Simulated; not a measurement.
1T (CdI2-type) GeI2 (model structure): properties by level of theory

```
level (code)         lattice parameter a (Å)  lattice parameter c (Å)
-------------------  -----------------------  -----------------------
PBE                           4.302                      ___
PBE-D3(BJ)                      ___                    6.844
PBE-D4                        4.210                    6.833
rVV10                           ___                    6.841
PBE0-D4                       4.193                    6.801
```

Some entries are withheld; supply them.


- PBE, lattice parameter c (Å): 7.756
- PBE-D3(BJ), lattice parameter a (Å): 4.215
- rVV10, lattice parameter a (Å): 4.297

The program's density-functional and Hartree–Fock values are scalar-relativistic unless marked +SOC, with PAW data made under PBE.

Static lattice: no zero-point or thermal effects.

A model structure was made by putting elements into a prototype or built by hand; it is no filed structure, need not be a known phase, and can be a saddle point held by its symmetry.
